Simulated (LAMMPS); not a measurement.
Molecular dynamics of Mo (bcc), 250 atoms, at 1740 K and 5 GPa, heated as the crystal.

Model: MD with a machine-learned potential, pair style snap, file Mo_Zuo_JPCA2020.snap, run in LAMMPS.

```csv
r (Å),g(r)
2.220,0.000
2.260,0.007
2.300,0.010
2.340,0.046
2.380,0.168
2.420,0.292
2.460,0.642
2.500,1.03
2.540,1.61
2.580,2.15
2.620,2.77
2.660,3.28
2.700,3.55
2.740,3.60
2.780,3.28
2.820,3.04
2.860,2.72
2.900,2.40
2.940,2.06
2.980,1.91
3.020,2.06
3.060,2.04
3.100,2.12
3.140,2.01
3.180,2.02
3.220,1.88
3.260,1.52
3.300,1.34
3.340,1.03
3.380,0.727
3.420,0.500
3.460,0.348
3.500,0.213
3.540,0.133
3.580,0.067
3.620,0.053
3.660,0.025
3.700,0.011
3.740,0.006
3.780,0.005
3.820,0.003
3.860,0.007
3.900,0.007
3.940,0.008
3.980,0.019
4.020,0.057
4.060,0.068
4.100,0.123
4.140,0.250
4.180,0.395
4.220,0.523
4.260,0.752
4.300,0.994
4.340,1.30
4.380,1.51
4.420,1.68
4.460,1.74
4.500,1.76
4.540,1.70
4.580,1.46
4.620,1.24
4.660,1.04
4.700,0.784
4.740,0.574
4.780,0.468
4.820,0.359
4.860,0.360
4.900,0.390
4.940,0.508
4.980,0.754
5.020,1.08
5.060,1.36
5.100,1.78
5.140,2.17
5.180,2.50
5.220,2.60
5.260,2.83
5.300,2.84
5.340,2.75
5.380,2.60
5.420,2.33
5.460,2.05
5.500,1.76
5.540,1.39
5.580,1.16
5.620,0.898
5.660,0.638
5.700,0.471
5.740,0.327
5.780,0.239
5.820,0.142
5.860,0.104
5.900,0.073
5.940,0.070
5.980,0.071
6.020,0.079
6.060,0.126
6.100,0.156
6.140,0.221
6.180,0.283
6.220,0.338
```

Main features:
- state found: crystal; no diffusion seen in 9.0 ps
- first peak of g(r): 2.72 Å, height 3.6
- coordination number: 14.0 (counted to 3.82 Å)

Caution: a run this short can hold a crystal over, or a liquid under, the potential's own melting point, which these runs don't give.
